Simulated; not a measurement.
## PbTiO3: Ti on a Pb site (antisite), symmetric start

Take a 20-atom supercell of PbTiO3 (space group P4mm, No. 99; a = 3.860 Å, c = 4.260 Å) at its relaxed geometry as the base.

One thing is altered: one Pb atom is replaced by Ti, atoms relaxed at fixed cell.

Method: PBEsol, scalar-relativistic without spin-orbit coupling. Γ-centred 5×5×5 mesh, Fermi–Dirac width 0.01 eV.

```csv
quantity,base,changed,shift
pressure,0.0 GPa,0.0 GPa,0.0 GPa
gap of the supercell,1.70 eV,zero,–
total moment of the cell,–,1.3 μB,–
energy gained by relaxation,–,2.16 eV,–
largest displacement of a host atom from its site in the perfect cell,–,0.08 Å,–
shift of the substituted atom off its lattice site,–,0.94 Å,–
```

The magnetic state is the one reached from the starting moments; the real material's order can differ, and small cells can't hold many antiferromagnetic ones. In so small a cell the defect repeats every few ångströms: this is an ordered compound, not a dilute defect. A case with no gap was solved on a k-mesh chosen for an insulator, which is coarse for it. The defect started on the symmetric site and kept its symmetry, so it may sit on a saddle. With Pb present, leaving out spin-orbit coupling can change the band edges. No Hubbard U is applied, and correlation can decide whether such a compound is a metal. Spin-polarised in the final run: Ti on a Pb site (antisite); the other runs are not. The defect cell is spin-polarised and ends with 1.3 μB, a fractional moment that hangs on the mesh and smearing.
